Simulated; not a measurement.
A 80-atom cell of Ge vacancy in hexagonal Ge2Sb2Te5 (Kooi stacking), charge 0, off equilibrium (a step of a relaxation). Calculation: PBE-D3(BJ), PAW (plane waves to 420 eV). 2×2×2 Γ-centred k-points, no spin polarisation. The relaxation began from host sites, with small random moves.

```
80
Lattice="12.699 0.000 0.000 -6.350 10.998 0.000 0.000 0.000 16.831" Properties=species:S:1:pos:R:3 pbc="T T T"
Te     0.017     0.042    -0.047
Te    -0.004     2.446     3.370
Te    -0.006     2.438     9.746
Te     2.104     1.228     7.109
Te     2.019     1.242    13.488
Ge     2.095     1.247     1.656
Sb    -0.005    -0.002     5.369
Sb    -0.014     0.039    11.516
Te    -2.118     3.660    -0.066
Te    -2.095     6.088     3.353
Te    -2.109     6.088     9.768
Te    -0.002     4.876     7.105
Te     0.016     4.835    13.521
Ge    -2.087     6.067    15.119
Ge    -0.009     4.833     1.614
Sb    -2.130     3.662     5.371
Sb    -2.053     3.663    11.534
Te    -4.224     7.336    -0.011
Te    -4.234     9.801     3.353
Te    -4.265     9.797     9.776
Te    -2.138     8.542     7.109
Te    -2.130     8.537    13.501
Ge    -4.256     9.818    15.116
Ge    -2.116     8.541     1.706
Sb    -4.254     7.305     5.317
Sb    -4.223     7.339    11.471
Te     4.230    -0.011     0.001
Te     4.214     2.436     3.354
Te     4.196     2.450     9.774
Te     6.351     1.246     7.109
Te     6.349     1.240    13.504
Ge     4.156     2.410    15.090
Ge     6.348     1.224     1.700
Sb     4.237     0.005     5.378
Sb     4.155     0.042    11.575
Te     2.096     3.636    -0.067
Te     2.093     6.098     3.350
Te     2.101     6.089     9.770
Te     4.239     4.892     7.106
Te     4.239     4.880    13.472
Ge     2.113     6.064    15.137
Ge     4.139     4.837     1.588
Sb     2.123     3.671     5.364
Sb     2.061     3.644    11.531
Te     0.004     7.327    -0.003
Te     0.003     9.772     3.377
Te    -0.005     9.764     9.801
Te     2.127     8.538     7.100
Te     2.134     8.541    13.505
Ge     0.002     9.770    15.121
Ge     2.120     8.551     1.702
Sb    -0.002     7.327     5.370
Sb     0.002     7.240    11.580
Te     8.458    -0.002    -0.004
Te     8.489     2.424     3.349
Te     8.495     2.450     9.764
Te    10.588     1.228     7.101
Te    10.666     1.277    13.505
Ge     8.520     2.434    15.107
Ge    10.616     1.248     1.623
Sb     8.467     0.002     5.377
Sb     8.550     0.053    11.582
Te     6.345     3.649    -0.028
Te     6.354     6.115     3.312
Te     6.350     6.109     9.754
Te     8.462     4.887     7.105
Te     8.468     4.888    13.476
Ge     6.351     6.105    15.128
Ge     8.544     4.829     1.611
Sb     6.358     3.701     5.315
Sb     6.355     3.648    11.462
Te     4.218     7.340    -0.022
Te     4.232     9.801     3.355
Te     4.251     9.795     9.767
Te     6.348     8.537     7.096
Te     6.350     8.558    13.475
Ge     4.275     9.850    15.126
Ge     6.351     8.665     1.597
Sb     4.246     7.311     5.307
Sb     4.223     7.331    11.472
```

Q: Which atoms (counted from 1) feel the largest forces, and how much energy is released by the end of this relaxation?

A: 
```csv
atom,Fx,Fy,Fz,size (eV/Å)
Sb62,-0.23,-0.16,-0.29,0.40
Sb53,0.02,0.30,-0.26,0.40
Sb35,0.21,-0.14,-0.29,0.38
Sb17,-0.23,0.06,-0.23,0.34
Sb44,0.21,0.09,-0.23,0.32
Sb8,0.00,-0.21,-0.20,0.29
```
Relaxation lowers the energy by 0.14 eV.
